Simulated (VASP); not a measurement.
TiN: transverse stress against strain

TiN (rock salt, Fm-3m, 9.587 Å³/atom and stress up to 0.05 GPa in the relaxed cell, cube axes along x, y and z) under an equal strain ε along x and y, with z held. PBE in VASP (plane waves, PAW), 600 eV, 18×18×18 Γ-centred mesh, Methfessel-Paxton smearing 0.10 eV; ions are relaxed, or left where forces stay under 0.02 eV/Å, within the symmetry of each cell. Stress is positive for a compressed cell.

Here s stands for strain and y for stress zz.

| strain (%) | stress zz (GPa) |
|---|---|
| -1.50 | 3.86 |
| -1.00 | 2.49 |
| -0.50 | 1.19 |
| 0.00 | -0.05 |
| 0.50 | -1.25 |
| 1.00 | -2.43 |
| 1.50 | -3.60 |
| 3.00 | ? |

### Question
Using a straight line, estimate the missing y at s = 3.00 from the other rows, showing the fit.

### Answer
Means: s 0, y 0.030. About the means, the sum of products is -17.330 and the sum of squares of s is 7.0000; the slope is their ratio. Least squares gives y = 0.030 - 2.4757·s. Residuals (row less fit): 0.116, -0.016, -0.078, -0.080, -0.042, 0.016, 0.084; standard error 0.084 (degrees of freedom: 5). The slope gives the elastic constant 2C12 = about 250 GPa. At the withheld row, y = 0.030 - 2.4757 × 3.0 = -7.397 GPa. The calculation gives -7.02 GPa, 0.377 GPa above the prediction (3.5 % of the range of y in the table). The row lies outside the fitted rows, so this is an extrapolation. From the scatter of the fitted rows alone, a prediction at this place has a standard error of 0.131 GPa, so the miss is 2.9 times that.

A polynomial of degree 2 through the 12 other runs of the series gives -6.91 there, so most of the miss is curvature that the fit leaves out. In a metal these values are sensitive to mesh and smearing; energies are taken to zero smearing, stresses follow the free energy. The runs aren't spin-polarised. For TiN: the electron count is odd and the run is not spin-polarised, which forces a metal. Rows are the converged runs of the series near zero and its far end, less any whose ions stayed unrelaxed beside relaxed ones; series whose fitted rows scatter by over a few per cent of the range, as at a crossing or softening among them, aren't shown in this form. Most that stay on the fit to the last digits aren't either.
